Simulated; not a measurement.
## A computed series for SrHfO3: pressure series

Start from SrHfO3 in the cubic perovskite structure (space group Pm-3m, No. 221; a = 4.106 Å).

Cell and atoms are relaxed at each pressure.

Levels (PAW): PBEsol (420 eV, spin-orbit coupling left out); HSE06 (420 eV, spin-orbit coupling left out).

Band gaps by level, all at the geometries relaxed with PBEsol:

```csv
case,PBEsol,HSE06
base,3.72 eV,5.38 eV
pressure −2 GPa,3.70 eV,5.36 eV
pressure −1 GPa,3.71 eV,___
pressure 0.3 GPa,3.72 eV,5.38 eV
pressure 1.5 GPa,3.74 eV,5.40 eV
pressure 3 GPa,3.75 eV,___
pressure 5 GPa,3.77 eV,___
pressure 7.5 GPa,3.79 eV,___
```

Problem. Complete the table.

Solution. 
- pressure −1 GPa, HSE06: 5.37 eV
- pressure 3 GPa, HSE06: 5.42 eV
- pressure 5 GPa, HSE06: 5.44 eV
- pressure 7.5 GPa, HSE06: 5.46 eV

Single points use the geometry relaxed with PBEsol. HSE06 gaps are upper bounds (no full band path). Spin-orbit coupling, missing from the scalar runs, can matter with Hf. Load acts through the strain it causes; cell and atoms are relaxed under it. Whether these cells are dynamically stable was not tested. Competing high-pressure phases were not computed. Many cubic perovskites are stable only at high temperature; tilts and polar distortions were not tested.
